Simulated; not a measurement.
Here is the system:

```
ZnSe
1.0
    3.82102     0.00000     0.00000
    0.00000     3.82102     0.00000
    1.91051    -1.91051     2.98166
Se Zn
1 1
Direct
  0.25000   0.25000   0.50000
  0.00000   0.00000   0.00000
```

No spin polarisation.

Level of theory: r2SCAN (PAW; 500 eV plane waves; scalar-relativistic without spin-orbit coupling), earlier PAW set. k-mesh 10×10×10 (Γ-centred); smearing 0.05 eV (Fermi–Dirac).

Problem. What band gap does the calculation give?

Solution. 1.86 eV.

The cells carry an imposed strain or load. Stability against distortions was not tested. The cell was made from ZnSe in the zinc blende structure (space group F-43m, No. 216) by this change: biaxial strain −4.63 %, plane normal [001], relaxed out of plane.
